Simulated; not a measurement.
Consider Si in the diamond structure (space group Fd-3m, No. 227; a = 5.470 Å). Axes: x, y, z lie along the cube axes.

Level of theory: PBE, no spin-orbit coupling.

Before the change:

```
Property              Result
-------------------  -------
Smallest direct gap  2.55 eV
Band gap             0.61 eV
```

Perturbation: biaxial strain +3.00 %, plane normal [001], relaxed out of plane (Cartesian); in-plane vectors clamped, the third vector and the atoms free.

Problem. How does this affect the out-of-plane strain, energy relative to the base, smallest direct gap, band gap and in-plane stress?

Solution. The out-of-plane strain amounts to -2.26 %; the energy grows by 18 meV/atom; the smallest direct gap shrinks by 0.375 eV, from 2.55 eV to 2.18 eV; the band gap decreases by 0.468 eV to 0.15 eV; the mean in-plane stress (compression positive) comes out as -4.6 GPa.

No phonon test of stability was made. The zero or small gap of Si under biaxial strain +3.00 %, plane normal [001], relaxed out of plane can change with the level of theory.
